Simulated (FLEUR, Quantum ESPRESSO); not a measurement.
One structure in several programs: GdCo₂B₂ (I4/mmm, 5 atoms in the cell)

Self-consistent single point.

```yaml
crystal:
  lattice:
    - [-1.81305, 1.81305, 4.89299]
    - [1.81305, -1.81305, 4.89299]
    - [1.81305, 1.81305, -4.89299]
  atoms:
    - { symbol: Gd, position: [0.00000, 0.00000, 0.00000], spin: 7.0 }
    - { symbol: Co, position: [0.75000, 0.25000, 0.50000] }
    - { symbol: Co, position: [0.25000, 0.75000, 0.50000] }
    - { symbol: B, position: [0.34233, 0.34233, 0.00000] }
    - { symbol: B, position: [0.65767, 0.65767, 0.00000] }
```
(The spins are starting values, not results.)

Shared settings, as Quantum ESPRESSO writes them: occupations = smearing; smearing = fermi-dirac; degauss = 0.0073499 Ry; nspin = 2; K_POINTS = automatic 3 3 3 0 0 0. Potentials and cutoffs stand in the table.

| code | model | largest force (eV/Å) | size of the net moment (μB/atom) | cutoff |
|---|---|---|---|---|
| FLEUR | PBEsol, all-electron FLAPW (FLEUR), scalar-relativistic valence | 0.417 | 1.39 | Kmax 4.6 1/bohr |
| Quantum ESPRESSO | PBEsol, SSSP 1.1.2 efficiency (PBE) pseudopotentials | 0.463 | 1.39 | 50 Ry |

On FLEUR's run: spin-orbit coupling is off. Only Gd was given a starting moment. With one Gd in the cell, the Gd moments can only be parallel to each other, so antiferromagnetic orders of Gd were not tried. With U or open f shells several self-consistent states can exist. The f electrons are in the valence without U or exact exchange, which can misplace them near the Fermi level. Spin-orbit terms, which matter for f shells, are left out.

The spread over the programs that give each value: largest force within 0.046 eV/Å; size of the net moment within 0.00 μB/atom.

FLEUR treats all electrons, but the usual bases taken here (sphere radii, linearisation, local orbitals, empty states) were not tested for convergence, so the values are no reference for the others.

On the base mesh (7 7 7 0 0 0) the same programs gave: largest force 0.369 eV/Å (FLEUR) and 0.426 eV/Å (Quantum ESPRESSO).

The mesh shifts the forces about as much as the programs differ, so the table's forces are not converged with the mesh: it compares the programs at equal settings.

The starting cell comes from a database of computed structures (which also holds hypothetical and non-ambient phases and stackings), without a prior relaxation at this level. Its lattice was rescaled by a random factor within 2.5 % of one.

Left out of this page: unnamed code (with a known weakness of the program).
